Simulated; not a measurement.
A bare Mo wire along [111], 7 atoms a period, relaxed period 2.664 Å, atoms relaxed at each strain.

| strain | energy (meV a period) | axial force (nN) |
|---|---|---|
| -0.015 | +19.6 | -1.68 |
| +0.015 | +18.1 | +1.34 |

These are PBE (plane waves to 420 eV, PAW) values and carry that method's errors. Mesh 1×1×22. No spin polarisation, so a magnetic state wasn't tested. It repeats along c; a and b span vacuum. An idealised model, cut from the bulk lattice. Symmetry and one short period hold its shape; lower forms weren't sought. Values not marked SOC lack spin–orbit coupling. Buckling under compression is shut out by symmetry and the short period. Energies are free energies at a Fermi–Dirac width of 0.05 eV, from the unstrained cell.

Largest distance between nuclei across the axis 4.9 Å.

Question: Work out the axial stiffness dF/dε in two ways, and what it means for a modulus.

Answer: From the forces: (+1.34 − (-1.68))/0.030 = 101 nN. From the energies: (E₊ + E₋)/(ε² c) = 0.0377 eV/(0.015² × 2.664 Å) = 62.9 eV/Å = 101 nN. The two agree to within 1 %. A modulus needs an area, which is a convention at this size: a disc as wide as the nuclei (4.9 Å) gives 536 GPa, one 2.5 Å wider 235 GPa.
